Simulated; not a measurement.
The starting structures come from a database of crystals and need not be the phases stable at ambient conditions.

 Where the default PAW files enter, the runs use the earlier of the program's two default sets.

By LDA and PBEsol, the system below comes out a metal.

```xyz
8
Lattice="4.5494 0.0000 0.0000 0.0000 4.5494 0.0000 0.0000 0.0000 4.5494" Properties=species:S:1:pos:R:3 pbc="T T T"
Cr     3.4120     0.0000     2.2747
Cr     1.1373     0.0000     2.2747
Cr     2.2747     1.1373     0.0000
Cr     2.2747     3.4120     0.0000
Cr     0.0000     2.2747     3.4120
Cr     0.0000     2.2747     1.1373
Ge     0.0000     0.0000     0.0000
Ge     2.2747     2.2747     2.2747
```

Space group of this cell: Pm-3n, A15 (Cr3Si type). The cell is taken as given; by PBEsol its mean pressure is -3.4 GPa.

The current runs along the normal of the first two printed vectors, the (001) plane. All runs by the program, plane waves and PAW, without spin-orbit coupling; the base is PBEsol.

```csv
run,mean pressure (GPa),"G/A, both spins (10¹⁵ S/m²)"
base,-3.4,0.93
all lengths scaled by 0.98,13.1,___
all lengths scaled by 1.02,-15.7,0.90
lda in place of pbesol,-10.1,0.93
"lengths across the current scaled by 0.98, ions clamped",7.2,___
"lengths across the current scaled by 1.02, ions clamped",-11.9,___
"lengths along the current scaled by 0.97, ions clamped",4.6,1.00
"lengths along the current scaled by 1.03, ions clamped",-9.7,0.86
```

What belongs in the gaps?


- all lengths scaled by 0.98, G/A, both spins (10¹⁵ S/m²): 0.98
- lengths across the current scaled by 0.98, ions clamped, G/A, both spins (10¹⁵ S/m²): 0.91
- lengths across the current scaled by 1.02, ions clamped, G/A, both spins (10¹⁵ S/m²): 0.95
